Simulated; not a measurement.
**Response to strain in AlP**

Start from AlP in the zinc blende structure (space group F-43m, No. 216; a = 5.508 Å). Axes: x, y, z lie along the cube axes.

Strains are applied to the cell and any free atomic positions relax; under biaxial strain the out-of-plane vector relaxes too.

Levels (PAW): PBE (420 eV, no spin-orbit coupling); r2SCAN (500 eV, spin-orbit coupling left out).

The base cell above is that of PBE; each level relaxes its own structures.

Notes on the quantities. pressure: mean of the normal stresses, compression positive.

```json
[
 {"case": "biaxial strain +1.86 %, plane normal [001], relaxed out of plane", "pressure, PBE": "-1.49 GPa", "pressure, r2SCAN": "-1.63 GPa"},
 {"case": "biaxial strain +0.78 %, plane normal [111], relaxed out of plane", "pressure, PBE": "-0.93 GPa", "pressure, r2SCAN": "-1.03 GPa"},
 {"case": "uniaxial strain ε_yy = +2.12 %", "pressure, PBE": "-1.68 GPa", "pressure, r2SCAN": "-1.84 GPa"},
 {"case": "uniaxial strain ε_zz = +0.81 %", "pressure, PBE": "-0.66 GPa", "pressure, r2SCAN": "-0.72 GPa"},
 {"case": "tensor shear ε_xz = −1.01 %", "pressure, PBE": "0.00 GPa", "pressure, r2SCAN": "0.00 GPa"}
]
```

The two levels differ by at most about 0.16 GPa. They put the cases in the same order.

No phonon test of stability was made.
